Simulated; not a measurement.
Here is the system:

```yaml
crystal:
  lattice:
    - [0.00000, 2.83212, 2.83212]
    - [2.83212, 0.00000, 2.83212]
    - [2.83212, 2.83212, 0.00000]
  atoms:
    - { symbol: P, position: [0.75000, 0.75000, 0.75000] }
    - { symbol: In, position: [0.00000, 0.00000, 0.00000] }
```

No spin polarisation.

The values are results of r2SCAN, PAW, 500 eV (no spin-orbit coupling), not measurements. Γ-centred 10×10×10 mesh, Fermi–Dirac width 0.05 eV.

Question: Predict the pressure.

Answer: 11.41 GPa.

Question: Estimate the hole mass (degenerate bands, along [100]).

Answer: 0.11, 0.37, 0.37 mₑ.

Masses are band curvatures over ±0.01 Å⁻¹ around the edge. Relaxations can't break the symmetry they start with, and stability was not tested. The cell may lie outside the range where this phase exists.
